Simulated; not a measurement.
The (001) surface of chalcopyrite CuInS2 in its 1x1 cell (cut with top plane Cu + In, bottom plane 2 S), relaxed from an ideal cut (the real face may reconstruct), with unlike faces, outermost plane spacing 1.40 Å in the ideal cut (in the relaxation 1 Cu–In, 1 S–S bonds formed)

All values below come from PBE (plane waves to 420 eV, PAW).

Model: 24-atom slab, Cu6In6S12, 15.4 Å thick at the start, 5x5x1 mesh, Fermi-Dirac 0.025 eV, dipole correction, all atoms relaxed; symmetry of the start imposed; no spin, no spin-orbit, no U.

| Item | Result |
|---|---|
| surface energy (mean of two unlike faces) | 0.71 J/m² |
| surface energy before relaxation (mean of two unlike faces) | 1.31 J/m² |
| energy released by relaxation | 2.33 eV |
| cost | roughly 27 core-minutes |
